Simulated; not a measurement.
Smallest direct gap on the k points sampled of antifluorite Mg2C (high-pressure phase) at several levels of theory

No measured value is used here.

```json
[
 {"level (code)": "G0W0@HSE06", "value (eV)": "2.54 ± 0.001"},
 {"level (code)": "G0W0@PBEsol", "value (eV)": "2.13 ± 0.001"},
 {"level (code)": "G0W0@r²SCAN", "value (eV)": "2.37 ± 0.003"}
]
```

Computed values are for a static lattice.  A ± on a computed value is a rough bar: the spread of its extrapolation, a floor set from checks against published values, or a statistical error. G0W0@HSE06: GW on a hybrid start was not checked against another program. Values are at the measured cell.

The program is an electronic-structure code.
